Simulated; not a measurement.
Al (fcc), Σ9 (221) [1-10] symmetric tilt. One Mg atom replaces one Al atom in a bicrystal of 28 atoms (one solute to 25 Å² of one boundary, a high coverage); atoms relaxed, cell held. Energies count from the site farthest from both boundaries, which lies only 4.7 Å away; negative means that the solute is drawn to the site. The cell is neutral. k-points: Γ-centred 4×11×2 mesh; occupations: Fermi-Dirac, 0.10 eV; spin polarisation not allowed. Spin-orbit coupling is left out.

Sites tried, by distance from the nearest boundary plane (Å): 0.64, 0.64, 1.03, 1.96.

### Question
Does Mg segregate by PBE, and with what energy at each site?

### Answer
0.64 Å: -0.14 eV; 0.64 Å: -0.14 eV; 1.03 Å: -0.38 eV; 1.96 Å: -0.14 eV. The most favoured site tried binds it by 0.38 eV.
